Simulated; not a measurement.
The starting structures come from a database of crystals and need not be the phases stable at ambient conditions.

By LDA and PBEsol, the system below comes out a metal.

Given:

```
CELL_PARAMETERS angstrom
      2.95168     0.00000     0.00000
      0.00000     5.89819     0.00000
      1.47584     0.00000     2.55623
ATOMIC_POSITIONS crystal
  Nb 0.00000 0.50000 0.00000
  Nb 0.00000 0.00000 0.00000
  N  0.66667 0.75000 0.66667
  N  0.33333 0.25000 0.33333
```

Space group of this cell: P6_3/mmc, NiAs type. The cell is taken as given; by PBEsol its mean pressure is -13.8 GPa.

The current runs along the normal of the first two printed vectors, the (100) plane of the conventional hexagonal cell (its c axis is the second printed vector). All runs by the program, plane waves and PAW, without spin-orbit coupling; the base is PBEsol.

```
run                                                      mean pressure (GPa)  G/A, both spins (10¹⁵ S/m²)
-------------------------------------------------------  -------------------  ---------------------------
base                                                                   -13.8                         0.51
all lengths scaled by 0.98                                               5.2                            …
all lengths scaled by 1.02                                             -27.8                         0.48
lda in place of pbesol                                                 -19.1                         0.52
lengths across the current scaled by 0.98, ions clamped                 -1.2                         0.53
lengths across the current scaled by 1.02, ions clamped                -23.9                         0.46
lengths along the current scaled by 0.97, ions clamped                  -5.4                         0.48
lengths along the current scaled by 1.03, ions clamped                 -20.6                            …
```

### Question
Complete the blanks.

### Answer

- all lengths scaled by 0.98, G/A, both spins (10¹⁵ S/m²): 0.55
- lengths along the current scaled by 1.03, ions clamped, G/A, both spins (10¹⁵ S/m²): 0.50
